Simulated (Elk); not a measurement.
## How far to go with the basis cutoff: FeAl (P4mm, 2 atoms in the cell)

```
CELL_PARAMETERS angstrom
      2.91873     0.00000     0.00000
      0.00000     2.91873     0.00000
      0.00000     0.00000     2.91873
ATOMIC_POSITIONS crystal
  Al 0.50000 0.50000 0.51713
  Fe 0.00000 0.00000 0.00000
```

Method: Elk with LDA (PW92), all-electron FP-LAPW, Elk's shipped species files, APW+lo basis with extra local orbitals.

Base settings: xctype = 3; rgkmax = 8; stype = 3; swidth = 0.00367493 Ha; ngridk = 4 4 4; gmaxvr = 14 1/bohr; nxlo = 2; lorbcnd = true; rmtscf = 0.96; lmaxi = 3.

The second cell is the first with its lattice scaled by 0.98.

The mesh stays at the base's, so the ladder's end is converged at best in this setting alone.

Only quantities that move along the ladder and can be compared are tabulated.

The starting cell has typed, rounded lattice constants, without a prior relaxation at this level. Its lattice was rescaled by up to half a per cent. One atom was moved a little off its site on purpose. Spin polarisation is off. Values depend on the basis (sphere radii, cutoffs, local orbitals), which need not be converged. Without a gap this mesh is coarse (it stands for a supercell whose shortest vector is 12 Å).

Steps (rgkmax): 4.73; 5.06; 5.37; 5.66; 5.93; 6.2; 6.69; 7.16; 7.59; 8; 8.39; 8.76; 9.3; 9.8; 10.58.

Q: What is the coarsest rgkmax that holds the energy of the compressed cell less the first within 0.5 meV/atom of the last step, with all finer ones?

A: 8.39; the step before is off by 2.1 meV/atom.

Q: What is the coarsest rgkmax that holds the free energy within 5 meV/atom of the last step, with all finer ones?

A: 8.76; the step before is off by 8.7 meV/atom.

```tsv
rgkmax	free energy less the last step's (meV/atom)	energy of the compressed cell less the first (meV/atom)
4.73	1683.20	-222.80
5.06	1236.75	-240.43
5.37	843.98	-176.58
5.66	537.00	-105.85
5.93	397.60	-93.81
6.2	274.07	-96.98
6.69	123.55	-73.67
7.16	58.38	-70.09
7.59	32.66	-73.70
8	16.57	-71.84
8.39	8.67	-69.94
8.76	4.41	-69.88
9.3	1.93	-69.93
9.8	0.84	-69.82
10.58	0.00	-69.71
```

The energy difference between the two cells stays within 1 meV/atom of the last step's from 8.39 on, the total only from 9.8 on: much of the error is common to both cells and cancels.
